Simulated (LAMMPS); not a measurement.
MD of GaN (wurtzite) at zero pressure, 896 atoms, as a liquid; each row is its own run.

Model: classical MD, pair style sw, file GaN.sw; code LAMMPS.

| T (K) | D(Ga) (cm²/s) |
|---|---|
| 2970 | 2.01e-5 |
| 3380 | 6.79e-5 |
| 3780 | 0.000116 |
| 4320 | 0.000220 |

Fit an Arrhenius law, ln y = a + b / x, to these rows (x is the first column, y the second) and predict the run at x = 3510.

Least squares gives a = -3.1500 and b = -22410. The slope times kB gives an activation energy of 1.93 eV. At x = 3510 the fit predicts 7.22e-5 cm²/s. The run itself gave (7.7 ± 0.4) × 10^-5 cm²/s, so the fit is 6.5 % low.

Caution: at ambient pressure real GaN sublimes or decomposes before or as it melts, so this liquid is the model's.

Caution (rows 2970; 3380; 3510; 3780): this liquid lies under the melting point of about 3890 K that GaN.sw gives, so it is undercooled.

Errors of D are the spread over four groups of atoms in one short run; a floor of about 5 %, a picked value, is safer.
